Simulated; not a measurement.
For BeSO4 (I-4, No. 82), PBE (PAW) gives:

```
Item                  Result
-------------------  -------
lattice parameter a  4.606 Å
c axis length        6.976 Å
```

Task: What does r²SCAN (PAW) give for the same quantities?

Result: 
- lattice constant a: 4.493 Å (falls by 2.5 %)
- lattice parameter c: 6.915 Å (drops by 0.9 %)

Changes are worked out from the printed values.

Unless a cell is named, each level is at its own relaxed cell (PBE 12.33, r²SCAN 11.63 Å³/atom).

The program's density-functional and Hartree–Fock values are scalar-relativistic unless marked +SOC, with PAW data made under PBE.
